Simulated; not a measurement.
Input:

A slab with vacuum along the third vector:

```yaml
crystal:
  lattice:
    - [3.09713, 0.00000, 0.00000]
    - [0.00000, 4.38000, 0.00000]
    - [0.00000, 0.00000, 27.00000]
  atoms:
    - { symbol: C, position: [0.00000, 0.73830, 0.29961] }
    - { symbol: Si, position: [0.50000, 0.54391, 0.30858] }
    - { symbol: C, position: [0.50000, 0.23855, 0.35604] }
    - { symbol: Si, position: [0.00000, 0.99440, 0.35460] }
    - { symbol: C, position: [0.00000, 0.74754, 0.41385] }
    - { symbol: Si, position: [0.50000, 0.49736, 0.41439] }
    - { symbol: C, position: [0.50000, 0.24494, 0.47128] }
    - { symbol: Si, position: [0.00000, 0.99501, 0.47117] }
    - { symbol: C, position: [0.00000, 0.74494, 0.52872] }
    - { symbol: Si, position: [0.50000, 0.49501, 0.52883] }
    - { symbol: C, position: [0.50000, 0.24754, 0.58615] }
    - { symbol: Si, position: [0.00000, 0.99736, 0.58561] }
    - { symbol: C, position: [0.00000, 0.73855, 0.64396] }
    - { symbol: Si, position: [0.50000, 0.49440, 0.64540] }
    - { symbol: C, position: [0.50000, 0.23830, 0.70039] }
    - { symbol: Si, position: [0.00000, 0.04391, 0.69142] }
```

Slab: 16 atoms, C8Si8, 10.8 Å thick at the start; k 8x6x1, smearing 0.025 eV, dipole-corrected; single point; on the structure that PBE left under its start's symmetry; no spin, no spin-orbit, no U.

Problem. Estimate the gap of the slab on its k-mesh that r2SCAN, at the PBE geometry returns for this input.

Solution. 0.62 eV

Problem. Give the ionisation potential (bulk valence edge below the top vacuum level) at the level r2SCAN, at the PBE geometry.

Solution. 6.26 eV

Problem. Estimate the electron affinity (the ionisation potential less the bulk band gap) that r2SCAN, at the PBE geometry returns for this input.

Solution. 4.53 eV

Problem. What is the computed surface energy (mean of both faces) (r2SCAN, at the PBE geometry)?

Solution. 196 meV/Å²
